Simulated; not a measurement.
Levels about the gap of amorphous indium oxide (In20O30) (50 atoms in a cell of 701 Å³, 6.58 g/cm³; zone centre alone, so wide bands show as single levels with stretches between that a denser mesh fills), at the geometry that PBE relaxed, where it gives 0.1 GPa on a denser mesh. The participation number counts the atoms over which a state spreads; weights are charges in smoothed Voronoi cells. The levels come from a single point, so bond lengths are those of that geometry. Method of the levels: PBE, scalar-relativistic without spin-orbit coupling. Sampling: the zone centre alone; Fermi-Dirac width 0.02 eV; no spin polarisation. At PBE the levels at the filled edge of the gap are localised (band-tail or defect states). The gap of 0.31 eV is far above the smearing width, but small beside the dispersion of the lowest empty band, so it is a value of this cell and mesh.

The cell was made by melting and quenching with the CHGNet potential and then relaxed with DFT. O atoms were pushed apart under 1.9 Å during the dynamics, to hinder bonds among them. The hot cell started wider than the set density and was brought back towards it in steps. It is the lowest in DFT energy of 2 quenches. It is a model cell: composition and starting density were chosen by hand, and all elements were melted together. No dispersion term was used. Its density started from a set value of 6.03 and ended at 6.58 g/cm³. The simulated quench (nominally 180 K/ps over its main leg) is rapid and tends to freeze in more defects than a deposited or slowly cooled glass has. One small periodic cell is one sample of the glass; other quenches scatter about these values. The volume was free in the relaxation, at fixed shape. Stress components on the final sampling reach 2.6 GPa. On a 2×2×2 Γ-centred mesh force components of up to 0.12 eV/Å stay, since the relaxation ran on the zone centre alone.

```csv
"E - E(highest filled), eV",filling,participation number,largest on,weight O,weight In
-0.44,filled,23.0,"O, 4 neighbours",0.93,0.07
-0.39,filled,9.5,"O, 4 neighbours",0.94,0.06
-0.35,filled,9.6,"O, 3 neighbours",0.95,0.05
-0.32,filled,15.1,"O, 4 neighbours",0.93,0.07
-0.27,filled,12.2,"O, 4 neighbours",0.94,0.06
-0.21,filled,15.2,"O, 3 neighbours",0.94,0.06
0.00,filled,4.0,"O, 3 neighbours",0.96,0.04
0.31,empty,47.4,"O, 3 neighbours",0.57,0.43
3.43,empty,26.2,"In, 4 neighbours",0.61,0.39
3.49,empty,22.5,"In, 4 neighbours",0.60,0.40
3.71,empty,29.4,"In, 5 neighbours",0.60,0.40
3.88,empty,38.5,"In, 6 neighbours",0.60,0.40
3.90,empty,34.7,"In, 6 neighbours",0.61,0.39
4.01,empty,36.3,"In, 6 neighbours",0.60,0.40
```

Most localised among these is the filled level at +0.00 eV, on a O atom, which has 3 neighbours (In 2.11 Å, In 2.11 Å, In 2.21 Å).
